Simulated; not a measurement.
Seebeck coefficient (μV/K, mean over directions) of p-type LiH (Fm-3m) against carrier density, the program with PBEsol, rigid bands. Computed gap 2.73 eV; densities at which minority carriers matter at this gap, or further valleys turn the trend, are left out. Conductivity mass 0.40 mₑ (harmonic mean over directions), N_v = 1.0e20 cm⁻³ at 300 K.

```
hole density       300 K       500 K
------------  ----------  ----------
1e16 cm⁻³           1008        1076
1e17 cm⁻³            809  (withheld)
1e18 cm⁻³            611         679
3e18 cm⁻³            516  (withheld)
1e19 cm⁻³            413         481
3e19 cm⁻³     (withheld)         387
1e20 cm⁻³            221         286
3e20 cm⁻³            141         199
1e21 cm⁻³             75         118
```

Problem. What belongs in the gaps?

Solution. 
- 1e17 cm⁻³, 500 K: 877
- 3e18 cm⁻³, 500 K: 584
- 3e19 cm⁻³, 300 K: 320

Rigid bands with a gap fixed in temperature, one relaxation time for all states, no polarons or phonon drag, and whether or not such doping can be reached. Spin-orbit coupling is left out.
